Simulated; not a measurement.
**A computed series for LiOsO3: response to strain**

Take LiOsO3 (space group R3c, No. 161; a cell from a computed database, its experimental status unchecked) as the base.

```xyz
10
Lattice="2.5148 1.4519 4.4063 -2.5148 1.4519 4.4063 0.0000 -2.9039 4.4063" Properties=species:S:1:pos:R:3 pbc="T T T"
Li     0.0000     0.0000     9.4518
Li     0.0000     0.0000     2.8423
Os     0.0000     0.0000     6.6098
Os     0.0000     0.0000     0.0002
O      0.6538    -1.4662     5.5394
O      0.9429     1.2993     5.5394
O     -1.5967     0.1669     5.5394
O     -0.9181    -1.2850     7.7426
O      1.5719    -0.1526     7.7426
O     -0.6538     1.4376     7.7426
```

Cartesian axes are those of the cell as printed.

Strains are applied to the cell and any free atomic positions relax.

The values are results of PBEsol (PAW; 420 eV plane waves; no SOC), not measurements.

Notes on the quantities. energy relative to the base: free energy F; pressure: mean of the normal stresses.

```tsv
variant	largest internal atomic displacement	energy relative to the base	pressure	volume per atom
base	–	0 meV/atom	0.0 GPa	9.65 Å³
isotropic strain −1.41 %	0.046 Å	+9.6 meV/atom	7.9 GPa	9.25 Å³
isotropic strain −1.29 %	0.043 Å	+8.0 meV/atom	7.2 GPa	9.28 Å³
uniaxial strain ε_xx = +3.35 %	0.069 Å	+9.5 meV/atom	-5.2 GPa	9.98 Å³
tensor shear ε_yz = −2.39 %	___	___	0.1 GPa	9.65 Å³
```

**Question.** Some entries are withheld; estimate them.

**Answer.** 
- tensor shear ε_yz = −2.39 %, largest internal atomic displacement: 0.062 Å
- tensor shear ε_yz = −2.39 %, energy relative to the base: +8.6 meV/atom

Without a gap, meshes like the base's 11×11×11 leave anisotropic stresses uncertain by several tenths of a GPa, and small strain energies with them. No symmetry-breaking start was tried, so stability is untested. Seeded moments were not kept for the base. No Hubbard U is applied, and correlation can decide whether such a compound is a metal. The final runs are not spin-polarised.
